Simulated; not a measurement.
Starting structure for Ti on the 1x1 (10-10) surface of wurtzite GaN (cut with top plane Ga + N), one in a 2x1 cell, started at the site 'bridge Ga-Ga-Ga-N-N-N (span 3.3 Å)'.

Host crystal: wurtzite GaN, with a band gap (PBE, scalar-relativistic without spin-orbit coupling).

```
CELL_PARAMETERS angstrom
      6.43695     0.00000     0.00000
      0.00000     5.24310     0.00000
      0.00000     0.00000    28.50000
ATOMIC_POSITIONS crystal
  Ga 0.25000 0.02811 0.34683
  Ga 0.75000 0.02811 0.34683
  N  0.25000 0.37330 0.33765
  N  0.75000 0.37330 0.33765
  Ga 0.00000 0.49269 0.36591
  Ga 0.50000 0.49269 0.36591
  N  0.00000 0.86834 0.36879
  N  0.50000 0.86834 0.36879
  Ga 0.00000 0.00004 0.43656
  Ga 0.50000 0.00004 0.43656
  N  0.00000 0.37432 0.43473
  N  0.50000 0.37432 0.43473
  Ga 0.25000 0.49484 0.46645
  Ga 0.75000 0.49484 0.46645
  N  0.25000 0.87236 0.46737
  N  0.75000 0.87236 0.46737
  Ga 0.25000 0.99484 0.53355
  Ga 0.75000 0.99484 0.53355
  N  0.25000 0.37236 0.53263
  N  0.75000 0.37236 0.53263
  Ga 0.00000 0.50004 0.56344
  Ga 0.50000 0.50004 0.56344
  N  0.00000 0.87432 0.56527
  N  0.50000 0.87432 0.56527
  Ga 0.00000 0.99269 0.63409
  Ga 0.50000 0.99269 0.63409
  N  0.00000 0.36834 0.63121
  N  0.50000 0.36834 0.63121
  Ga 0.25000 0.52811 0.65317
  Ga 0.75000 0.52811 0.65317
  N  0.25000 0.87330 0.66235
  N  0.75000 0.87330 0.66235
  Ti 0.00000 0.68051 0.73323
```

Computed with PBE (plane waves to 420 eV, PAW).

Slab: 33 atoms, 9.3 Å thick at the start under the adsorbate (thin: gaps and levels are the slab's own); k 3x4x1, smearing 0.01 eV, dipole-corrected; 16 atoms held, the rest relaxed; symmetry of the start imposed; spin-polarised, no spin-orbit, no U, no dispersion correction. Held atoms (counted from 1): 1, 2, 3, 4, 5, 6, 7, 8, 9, 10, 11, 12, 13, 14, 15, 16.

Task: Which atoms move most when this structure relaxes, how far, and what energy is gained?

Result: the energy falls by 2.76 eV. The run ends with a moment of 0.2 μB a cell, a value that depends on the mesh. At the end it is bonded to 3 Ga + 2 N. In PBE it is, or lies within 0.03 eV of, the lowest of the starts that converged. Moves over a fifth of the largest (Å, atoms counted from 1):

| atom | Δx | Δy | Δz |
|---|---|---|---|
| Ti33 | 0.00 | 0.65 | -0.82 |
| Ga29 | -0.05 | -0.42 | 0.50 |
| Ga30 | 0.05 | -0.42 | 0.50 |
| Ga25 | 0.00 | 0.13 | -0.31 |
| N31 | -0.14 | 0.14 | 0.11 |
| N32 | 0.14 | 0.14 | 0.11 |

Path of the relaxation:

```
step  E − E_final (eV)
----  ----------------
1                2.756
3                1.749
4                1.105
6                0.194
8                0.060
10               0.007
11               0.002
13               0.000
```
